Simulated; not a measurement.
Band offsets of CdSe less CdS at a (110) junction, both in the zinc blende type (CdS and CdSe held in this type, which need not be the stable form) on the lattice of CdSe, plain interfaces, from a 7/7 superlattice relaxed at PBE. Every level ran on that geometry; hybrids on coarser meshes.

Values marked by level come from PBE (plane waves to 420 eV, PAW); r2SCAN (plane waves to 500 eV, PAW); PBE with spin-orbit coupling (plane waves to 420 eV, PAW); HSE06 (plane waves to 420 eV, PAW); HSE06 with spin-orbit coupling (plane waves to 420 eV, PAW). Geometries and values that name no level are of the first. Values not marked SOC have no spin–orbit coupling; PBE gaps are too small against experiment. Its k-point mesh 6×4×1, Fermi–Dirac width 0.01 eV. HSE06 ran on meshes of its own (5×3×5, 4×3×1, 4×3×4); its edges and gaps are taken over the mesh and over extra points off it, mostly where PBE has its edges.

| level | valence offset (eV) | conduction offset (eV) | alignment |
|---|---|---|---|
| PBE | +0.21 | +0.02 | – |
| r2SCAN | +0.21 | +0.07 | type II |
| PBE+SOC | +0.32 | +0.02 | – |
| HSE06 edges, PBE line-up | (withheld) | (withheld) | – |
| HSE06 | (withheld) | (withheld) | – |
| HSE06+SOC edges, PBE+SOC line-up | (withheld) | (withheld) | – |

Q: What belongs in the gaps?

A: 
- HSE06 edges, PBE line-up, valence offset (eV): +0.26
- HSE06 edges, PBE line-up, conduction offset (eV): +0.02
- HSE06, valence offset (eV): +0.29
- HSE06, conduction offset (eV): +0.05
- HSE06+SOC edges, PBE+SOC line-up, valence offset (eV): +0.39
- HSE06+SOC edges, PBE+SOC line-up, conduction offset (eV): +0.02

Against the last row, PBE's valence offset differs by -0.18 eV and its conduction offset by 0.00 eV (PBE less that row).
